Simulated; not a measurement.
**CsSnBr3, point defects**

Base system: a 10-atom supercell of CsSnBr$_{3}$ in the cubic perovskite structure (space group Pm-3m, No. 221; a = 5.7645 Å) at its relaxed geometry.

One neutral defect a cell, atoms relaxed at fixed cell.

Method: DFT with PBEsol, PAW potentials and a 420 eV plane-wave cutoff, no spin-orbit coupling, earlier PAW set.

| change | largest displacement of a host atom from its site in the perfect cell | pressure |
|---|---|---|
| perfect supercell | – | 0.0 GPa |
| Cs on a Br site (antisite) | 1.91 Å | ? |
| H interstitial (started 2.45 Å from the nearest host atom) | 0.48 Å | -0.1 GPa |
| Cs vacancy | 0.27 Å | ? |
| Cd on a Sn site | 0.09 Å | -1.6 GPa |
| Cs on a Sn site (antisite) | 0.97 Å | 2.2 GPa |

Q: Some entries are withheld; estimate them.

A: 
- Cs on a Br site (antisite), pressure: 1.2 GPa
- Cs vacancy, pressure: -1.3 GPa

The perfect crystal is non-magnetic and was run without spin; the defect cells were run with spin. In so small a cell the defect repeats every few ångströms: this is an ordered compound, not a dilute defect. The mesh was chosen for an insulator and is coarse for the gapless case. Seeded moments were not kept for Cs on a Br site (antisite), Cs vacancy and Cd on a Sn site. Many cubic perovskites are stable only at high temperature; tilts and polar distortions were not tested in the perfect cell. The defect cells started from slightly rattled atoms and could take them on, so part of the displacements may be the host's own instability.
